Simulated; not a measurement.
Take CaO in the rock salt structure (space group Fm-3m, No. 225; a = 4.7670 Å) as the base.

Levels (PAW): PBEsol (420 eV, no spin-orbit coupling); r2SCAN (500 eV, without spin-orbit coupling).

Its gap is 3.54 eV with PBEsol and 4.19 eV with r2SCAN.

Modification: the cell is scaled by 0.9724 in all directions, atoms relaxed at fixed cell.

With PBEsol the gap becomes 3.48 eV.

**Question.** If the r2SCAN correction stayed the same, what would the r2SCAN gap be, and what does the r2SCAN run give?

**Answer.** A rigid correction of +0.65 eV gives 4.13 eV. The r2SCAN run gives 4.15 eV, so the two effects roughly add.

Single points use the geometry relaxed with PBEsol. The cells carry an imposed strain or load. No phonon test of stability was made. The base started in Cmce and relaxed to Fm-3m at this level.
